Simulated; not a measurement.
Structure of amorphous Ta₂₈B₈N₁₄ (periodic cell):

```xyz
50
Lattice="8.6540 0.0000 0.0000 0.0000 8.6540 0.0000 0.0000 0.0000 8.6540" Properties=species:S:1:pos:R:3 pbc="T T T"
Ta     3.2296     6.8463     5.3823
Ta     0.0456     1.8148     0.1875
Ta     2.3053     1.1973     4.1990
Ta     1.9288     6.7579     8.2956
Ta     6.1304     7.3889     4.3685
Ta     2.8376     3.1015     2.0967
Ta     3.4812     7.6959     2.3378
Ta     6.0192     3.2821     0.9224
Ta     6.5728     4.4321     5.0358
Ta     3.3245     3.9018     5.1280
Ta     8.2969     0.4455     4.9090
Ta     8.1906     2.5382     2.9724
Ta     0.6912     3.0772     6.0384
Ta     4.6491     5.1394     2.8330
Ta     1.6314     5.5963     2.9969
Ta     7.3920     5.0272     7.8231
Ta     5.1540     1.9879     3.4492
Ta     8.5650     8.2312     1.9192
Ta     3.5291     3.6553     7.9488
Ta     4.3093     0.7309     6.1438
Ta     6.5263     2.1371     6.9172
Ta     7.5066     5.4381     2.3641
Ta     6.0019     0.5093     1.1005
Ta     4.8448     6.4305     8.6436
Ta     0.4420     6.1672     5.6232
Ta     7.6723     8.0029     7.4926
Ta     0.9452     4.3649     0.4911
Ta     2.9868     0.6645     0.1447
B      5.7412     6.9896     2.0258
B      8.4817     7.0382     3.7107
B      1.4406     7.7238     3.9276
B      1.4713     3.4079     3.8873
B      2.0159     4.9618     6.7903
B      0.0988     4.4022     4.2051
B      6.9371     6.9665     0.7017
B      3.0850     5.3422     1.1122
N      4.7812     5.5682     4.9033
N      7.0490     6.2326     6.1280
N      4.8136     1.7255     8.2367
N      2.6585     2.0616     6.1670
N      2.0163     2.4728     0.2492
N      6.4003     0.2477     5.9523
N      8.4810     1.3407     6.8337
N      5.3913     4.4899     7.8621
N      3.5295     7.7499     7.3164
N      5.2355     2.7767     5.3875
N      6.9469     0.6735     3.1898
N      3.4915     1.1404     2.3333
N      0.8712     8.4893     8.6504
N      6.3309     3.7224     2.9616
```

Method: PBE, scalar-relativistic without spin-orbit coupling (plane waves to 420 eV, PAW). The cell is metallic: on a 2×2×2 mesh its bands overlap at the Fermi energy.

It comes from a melt-quench run on a machine-learned potential (CHGNet), relaxed afterwards by DFT. N atoms were pushed apart under 1.9 Å during the dynamics, to hinder bonds among them. The hot cell started wider than the set density and was brought back towards it in steps. It is the lowest in DFT energy of 2 quenches. It is a model cell: composition and starting density were chosen by hand, and all elements were melted together. No dispersion term was used. Its density started from a set value of 14.60 and ended at 13.71 g/cm³. The quench (nominally 450 K/ps over its main leg) was far faster than any real one, so the model tends to hold more defects than a real film. Values belong to this one cell and scatter from quench to quench. The volume was free in the relaxation, at fixed shape. Stress components on the final sampling reach 4.9 GPa. On a 2×2×2 Γ-centred mesh force components of up to 0.37 eV/Å stay, since the relaxation ran on one k-point at (1/4, 1/4, 1/4).

Bonds are counted up to Ta-Ta 3.12 Å, Ta-B 2.49 Å, Ta-N 2.62 Å, B-B 1.97 Å, B-N 1.86 Å, N-N 1.70 Å. Two atoms of Ta or B that share two N atoms don't count as bonded, nor two that share one unless they lie closer than Ta-Ta 3.04 Å, Ta-B 2.42 Å, B-B 1.80 Å.

Problem. Give the coordination numbers, mean bond lengths and angles.

Solution. 
The mean coordination of Ta by N is 2.57 (1 with 0, 4 with 1, 11 with 2, 4 with 3, 6 with 4, 2 with 5); the Ta atoms have 150 close contacts or bonds to Ta and B besides. No B atom is bonded to N; the B atoms have 50 close contacts or bonds to Ta and B. The mean coordination of N comes out as 5.14 (1 with 4, 10 with 5, 3 with 6). The mean Ta-Ta close contact is 2.915 Å (spread 0.096 Å, 53 counted) and the mean Ta-N bond is 2.193 Å (spread 0.096 Å, 72 counted). The mean Ta-B close contact is 2.348 Å (spread 0.070 Å, 44 counted), the mean B-B bond is 1.758 Å (spread 0.025 Å, 3 counted) and the bond angle at Ta comes out as mean 97.3°, spread 33.5°. The bond angle at B comes out as mean 102.2°, spread 30.7° and the bond angle at N is mean 106.0°, spread 29.5°.

Problem. What Bader charges do the atoms carry, from a run on one k-point at (1/4, 1/4, 1/4)?

Solution. Means (range): Ta +1.20 e (+0.40 to +1.69), B -1.32 e (-1.51 to -1.23), N -1.64 e (-1.76 to -1.56).
| atom | charge (e) |
|---|---|
| Ta1 | +1.17 |
| Ta2 | +1.09 |
| Ta3 | +1.08 |
| Ta4 | +1.30 |
| Ta5 | +1.56 |
| Ta6 | +1.11 |
| Ta7 | +0.86 |
| Ta8 | +0.72 |
| Ta9 | +1.60 |
| Ta10 | +1.36 |
| Ta11 | +1.19 |
| Ta12 | +1.05 |
| Ta13 | +1.42 |
| Ta14 | +1.06 |
| Ta15 | +0.85 |
| Ta16 | +0.97 |
| Ta17 | +1.45 |
| Ta18 | +1.24 |
| Ta19 | +1.59 |
| Ta20 | +1.48 |
| Ta21 | +1.41 |
| Ta22 | +0.98 |
| Ta23 | +0.99 |
| Ta24 | +1.44 |
| Ta25 | +1.14 |
| Ta26 | +1.33 |
| Ta27 | +0.40 |
| Ta28 | +1.69 |
| B29 | -1.26 |
| B30 | -1.23 |
| B31 | -1.28 |
| B32 | -1.25 |
| B33 | -1.48 |
| B34 | -1.23 |
| B35 | -1.29 |
| B36 | -1.51 |
| N37 | -1.64 |
| N38 | -1.59 |
| N39 | -1.65 |
| N40 | -1.56 |
| N41 | -1.66 |
| N42 | -1.62 |
| N43 | -1.65 |
| N44 | -1.60 |
| N45 | -1.68 |
| N46 | -1.62 |
| N47 | -1.65 |
| N48 | -1.67 |
| N49 | -1.65 |
| N50 | -1.76 |
